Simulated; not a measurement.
Consider a 32-atom cell of (Zn,Mg)(S,Se) started in the zinc blende structure, site fractions Zn 0.625, Mg 0.375, S 0.188, Se 0.812, short-range order -0.07 among the nearest mixed sites of the first mixed sublattice (0 is random, a negative value favours unlike neighbours), space group P1 at the end. Its start:

```yaml
crystal:
  lattice:
    - [-5.78323, 5.78323, 5.78357]
    - [5.78330, -5.78299, 5.78341]
    - [5.78367, 5.78343, -5.78333]
  atoms:
    - { symbol: Mg, position: [0.00814, 0.25931, 0.75192] }
    - { symbol: Zn, position: [0.98729, 0.49100, 0.49690] }
    - { symbol: Zn, position: [0.99652, 0.74512, 0.24691] }
    - { symbol: Mg, position: [0.25063, 0.00021, 0.75130] }
    - { symbol: Zn, position: [0.00100, 0.00047, 0.99971] }
    - { symbol: Mg, position: [0.24169, 0.25122, 0.49750] }
    - { symbol: Zn, position: [0.25054, 0.49957, 0.23973] }
    - { symbol: Mg, position: [0.50038, 0.74963, 0.74749] }
    - { symbol: Mg, position: [0.24987, 0.74106, 0.00303] }
    - { symbol: Zn, position: [0.50055, 0.00050, 0.49992] }
    - { symbol: Zn, position: [0.51083, 0.26281, 0.26236] }
    - { symbol: Zn, position: [0.74783, 0.49946, 0.74073] }
    - { symbol: Zn, position: [0.49637, 0.50089, 0.00390] }
    - { symbol: Zn, position: [0.74913, 0.73664, 0.49895] }
    - { symbol: Mg, position: [0.76006, 0.00949, 0.26098] }
    - { symbol: Zn, position: [0.75144, 0.25449, 0.00050] }
    - { symbol: S, position: [0.25683, 0.49794, 0.00428] }
    - { symbol: Se, position: [0.23741, 0.73690, 0.74060] }
    - { symbol: Se, position: [0.24708, 0.99240, 0.49054] }
    - { symbol: Se, position: [0.50808, 0.25881, 0.01130] }
    - { symbol: Se, position: [0.25302, 0.25389, 0.24399] }
    - { symbol: Se, position: [0.50642, 0.49795, 0.75804] }
    - { symbol: Se, position: [0.49975, 0.74614, 0.48818] }
    - { symbol: Se, position: [0.75752, 0.00973, 0.00250] }
    - { symbol: Se, position: [0.50150, 0.01045, 0.25648] }
    - { symbol: Se, position: [0.74630, 0.25304, 0.74970] }
    - { symbol: S, position: [0.75090, 0.49883, 0.50171] }
    - { symbol: Se, position: [0.99114, 0.74674, 0.99685] }
    - { symbol: Se, position: [0.74992, 0.74374, 0.25307] }
    - { symbol: Se, position: [0.98888, 0.99186, 0.74546] }
    - { symbol: S, position: [0.00065, 0.26082, 0.50336] }
    - { symbol: Se, position: [0.00235, 0.49887, 0.25213] }
```

The mixing enthalpy is taken against the end members in the zinc blende type (which need not be the stable form of MgS and MgSe), relaxed in the same cell and mesh, weighted by the products of the site fractions.

The numbers are results of PBE (plane waves to 420 eV, PAW), not measurements. Spin–orbit coupling is left out; PBE gaps are too small against experiment. Its k-point mesh 3×3×3, Fermi–Dirac width 0.01 eV.

Problem. Predict the alloy's volume, bond lengths, mixing enthalpy and gap.

Solution. The volume per atom is 24.08 Å³. The Se–Zn bonds (within 1.22 times the sum of covalent radii) is 2.488 Å on average, from 2.469 to 2.523 (33). The Mg–Se bonds (within 1.22 times the sum of covalent radii) comes out as 2.577 Å on average, from 2.554 to 2.599 (19). The S–Zn bonds (within 1.22 times the sum of covalent radii) comes out as 2.393 Å on average, from 2.377 to 2.414 (7), the Mg–S bonds (within 1.22 times the sum of covalent radii) comes out as 2.468 Å on average, from 2.451 to 2.480 (5) and the mixing enthalpy per site of the first mixed sublattice is 26 meV. The departure of the mean lattice parameter from Vegard's line is under 0.15 %, inside the noise of the relaxations. The PBE gap over the mesh and listed points off it comes out as 1.71 eV.
